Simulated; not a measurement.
**One base run on CoS₂ (Pa-3, 12 atoms in the cell) and variants with one or two settings moved**

```xyz
12
Lattice="5.4510 0.0000 0.0000 0.0000 5.4510 0.0000 0.0000 0.0000 5.4510" Properties=species:S:1:pos:R:3 pbc="T T T"
Co     0.0000     0.0000     0.0000
Co     2.7255     0.0000     2.7255
Co     2.7255     2.7255     0.0000
Co     0.0000     2.7255     2.7255
S      2.1252     2.1252     2.1252
S      0.6003     3.3258     4.8507
S      4.8507     0.6003     3.3258
S      3.3258     4.8507     0.6003
S      3.3258     3.3258     3.3258
S      4.8507     2.1252     0.6003
S      0.6003     4.8507     2.1252
S      2.1252     0.6003     4.8507
```
Moments meant for the start (each program seeds them in its own way; μB, in the order of the atoms Co Co Co Co S S S S S S S S): 3.0 3.0 3.0 3.0 0.0 0.0 0.0 0.0 0.0 0.0 0.0 0.0.

Base run A: LDA (PW92), default PAW files made with PBE run with an electronic-structure code, self-consistent single point.

Its settings: basis.ecutwfc = 30.9 Ry; kpoints.mp_grid.grid = 4 4 4; hamiltonian.xc = lda; hamiltonian.pseudopotentials = {kind: paw} (the program's default PAW files); magnetization.spin_polarized = true; scf.occupations.method = gaussian; scf.occupations.width = 0.0147 Ry.

The starting cell comes from a database of published, mostly measured structures (it also holds non-ambient and calculated ones), without a prior relaxation at this level. Its lattice was rescaled by a random factor within 2.5 % of one. The moments shrank to a small part of their start, a low-spin state that need not be the lowest. In the base run, with a pressure of about -6 GPa the cell is away from its equilibrium volume at this level. The program's pressure includes its estimate of the finite-basis (Pulay) stress.

ΔF is the free energy per atom less that of run A. 

Run A gave: pressure (GPa) -6.31; largest force (eV/Å) 0.804; size of the net moment (μB/atom) 0.20; k-points 11; valence electrons 116.

Runs:
- B: 1 x 2 x 1 supercell, mesh divided to match; kpoints.mp_grid.grid: 4 4 4 → 4 2 4
- C: crystal.symmetry.detect: default → false
- D: kpoints.mp_grid.grid: 4 4 4 → 7 7 7
- E: scf.occupations.width: 0.0147 Ry → 0.022 Ry
- F: scf.convergence.dr2_threshold: default (1e-07 eV) → 0.01 eV
- G: scf.mixing.algorithm: default (the program chose MSR1) → anderson; scf.mixing.ndim: default → 20
- H: scf.mixing.preconditioner: default (the program chose Kerker) → kerker
- I: scf.mixing.algorithm: default (the program chose MSR1) → broyden; scf.mixing.beta: default → 0.2

**Question.** What does run D change against A?

**Answer.** The free energy rises by 1.4 meV/atom, the pressure goes from -6.31 to -6.12 GPa, the largest force goes from 0.804 to 0.787 eV/Å and the size of the net moment goes from 0.20 to 0.23 μB/atom.

**Question.** What does run E change against A?

**Answer.** The free energy drops by 9.4 meV/atom, the pressure goes from -6.31 to -6.46 GPa, the largest force goes from 0.804 to 0.838 eV/Å and the size of the net moment goes from 0.20 to 0.11 μB/atom.

| run | ΔF (meV/atom) | pressure (GPa) | largest force (eV/Å) | size of the net moment (μB/atom) | k-points | valence electrons |
|---|---|---|---|---|---|---|
| A | 0.00 | -6.31 | 0.804 | 0.20 | 11 | 116 |
| B | 0.00 | -6.31 | 0.804 | 0.20 | 18 | 232 |
| C | 0.00 | -6.31 | 0.804 | 0.20 | 36 | 116 |
| D | 1.39 | -6.12 | 0.787 | 0.23 | 24 | 116 |
| E | -9.4 | -6.46 | 0.838 | 0.11 | 11 | 116 |
| F | 0.00 | -6.32 | 0.804 | 0.20 | 11 | 116 |
| G | 0.00 | -6.31 | 0.804 | 0.20 | 11 | 116 |
| H | 0.00 | -6.31 | 0.804 | 0.20 | 11 | 116 |
| I | 0.00 | -6.31 | 0.804 | 0.20 | 11 | 116 |

Keys are those of the program.
